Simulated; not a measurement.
A self-consistent single point of zinc-blende InN (not the stable wurtzite phase; R3m because one atom is displaced, 2 atoms in the cell) with the unnamed code.

Level of theory: LDA (PW92), default PAW files made with PBE (plane waves; the unnamed code).

The change in words: lattice scaled by 0.98; kpoints.mp_grid.grid: 9 9 9 → 18 18 18; scf.occupations.width: 0.02 eV → 0.05 eV. Reference geometry:
```
CELL_PARAMETERS angstrom
      0.00000     2.47755     2.47755
      2.47755     0.00000     2.47755
      2.47755     2.47755     0.00000
ATOMIC_POSITIONS crystal
  In 0.00583 0.00583 0.00583
  N  0.25000 0.25000 0.25000
```

Reference input (self-consistent single point, DFT, LDA (PW92), plane waves, default PAW files made with PBE): basis.ecutwfc = 420 eV; kpoints.mp_grid.grid = 9 9 9; hamiltonian.xc = lda; hamiltonian.pseudopotentials = {kind: paw} (the program's default PAW files); scf.occupations.method = fermi_dirac; scf.occupations.width = 0.02 eV. This run's input differs from it in these lines:

Unnamed-code input:
```diff
@@ -3,5 +3,5 @@
   lattice:
-    - [0.000000, 2.477550, 2.477550]
-    - [2.477550, 0.000000, 2.477550]
-    - [2.477550, 2.477550, 0.000000]
+    - [0.000000, 2.427999, 2.427999]
+    - [2.427999, 0.000000, 2.427999]
+    - [2.427999, 2.427999, 0.000000]
   atoms:
@@ -12,3 +12,3 @@
 kpoints:
-  mp_grid: { grid: [9, 9, 9] }
+  mp_grid: { grid: [18, 18, 18] }
 hamiltonian:
@@ -17,3 +17,3 @@
 scf:
-  occupations: { method: fermi_dirac, width: 0.02 }
+  occupations: { method: fermi_dirac, width: 0.05 }
 output:
```

Output (repeated stretches shortened):

```
SCF iter   1: F=—  HF=-5830.995535 eV  |F-HF|=—  |Δ(HF+E_count)|=         —  Δρ=1.62e-2  dr2=7.53e-2  ethr=1.77e-3  ⟨swp⟩=5.8  Hψ=39826  notcnv=0
all-band conjugate gradients solve this SCF's bands
preconditioner: auto → none
SCF iter   2: F=—  HF=-5830.976151 eV  |F-HF|=—  |Δ(HF+E_count)|=   1.94e-2  Δρ=5.31e-3  dr2=9.87e-3  ethr=4.18e-4  ⟨swp⟩=2.3  Hψ=15059  notcnv=0
   [... lines left out ...]
SCF iter   5: F=—  HF=-5830.973441 eV  |F-HF|=—  |Δ(HF+E_count)|=   9.74e-7  Δρ=1.33e-5  dr2=3.09e-8  ethr=5.39e-8  ⟨swp⟩=2.1  Hψ=11524  notcnv=0
SCF iter   6: F=-5830.973441 eV  HF=-5830.973441 eV  |F-HF|=2.85e-9  |Δ(HF+E_count)|=   1.02e-8  Δρ=3.40e-6  dr2=3.31e-9  ethr=1.71e-10  ⟨swp⟩=2.2  Hψ=26321  notcnv=0
the last iteration of the SCF fills more bands at one k-point than at another …
SCF 1 converged in 6 iterations: F = -5830.973441 eV  dr2 = 3.31e-9
Free energy (F): -5830.973441 eV
Internal energy: -5830.973345 eV  (E = F + TS)
E sigma→0 (E₀):  -5830.973393 eV
Entropy (-TS):   -0.000096 eV (-0.048 meV/atom)
Fermi energy:    10.587639 eV
--- Forces (eV/Å), atoms counted from 1 ---
  atom   1  In    -0.37824938    -0.37824938    -0.37824938
  atom   2  N      0.37823972     0.37823972     0.37823972
--- Stress (GPa, compression-positive) ---
        8.727993       2.266520       2.266520
        2.266520       8.727993       2.266520
        2.266520       2.266520       8.727993
  P = ⅓ Tr σ = 8.7280 GPa (87.280 kbar)
  The stress holds the Pulay correction. Without it, at fixed plane waves, as pw.x and ABINIT print it: P = 8.2388 GPa
```

The run converged in 6 iterations. Against the reference run the free energy rises by 19.5 meV/atom, the pressure goes from -1.09 to 8.73 GPa and the largest force goes from 0.551 to 0.655 eV/Å.

The starting cell has typed, rounded lattice constants, without a prior relaxation at this level. Its lattice was rescaled by up to half a per cent. One atom was moved a little off its site on purpose. For this run, on top of that: lattice scaled by 0.98. With a pressure of about 9 GPa the cell is away from its equilibrium volume at this level. The unnamed code's pressure includes its estimate of the finite-basis (Pulay) stress. The run gives no clean gap (levels at the Fermi energy touch, overlap or are partly filled at this smearing), which alone does not show that the compound is a metal.
